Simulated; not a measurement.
NaCl under load (space group Fm-3m), PBEsol, rigid bands. Condition of this run: hydrostatic pressure 5 GPa (the target of the relaxation). Band gap 5.60 eV, N_c = 6.01e18 cm⁻³ and N_v = 3.60e20 cm⁻³ at 300 K, conductivity masses of 0.385 mₑ (electrons) and 2.57 mₑ (holes). Take k_BT = 0.02585 eV.

Task: What thermal injection velocity √(2k_BT/πm) limits a ballistic channel?

Result: 8.67e6 cm/s for electrons and 3.36e6 cm/s for holes, a ratio of √(m_h/m_e) = 2.58, for dilute carriers.

Task: A film of it is 8 nm thick. Estimate the confinement energies in an infinite well.

Result: ħ²π²/(2m t²) = 0.376 eV·nm²/(m/mₑ × t²) gives 15.3 meV for electrons and 2.29 meV for holes, so the gap would widen to about 5.62 eV. Finite barriers and nonparabolic bands lower this, and with several valleys or bands the heaviest mass along the normal sets the lowest level, not this average.

Task: Find the intrinsic carrier density and the intrinsic Fermi level.

Result: n_i = √(N_c N_v) exp(−E_g/2k_BT) = 4.65e19 × exp(−108.31) = 4.3e-28 cm⁻³. The level lies (k_BT/2) ln(N_v/N_c) = 53 meV from mid-gap (positive towards the conduction band). Each 0.1 eV added to the gap lowers n_i by a factor of 6.9.

Rigid bands with the computed gap; masses take one relaxation time for all states. Spin-orbit coupling is left out; where it splits the top of the valence band, N_v and the p-type Seebeck coefficient come out somewhat high without it.
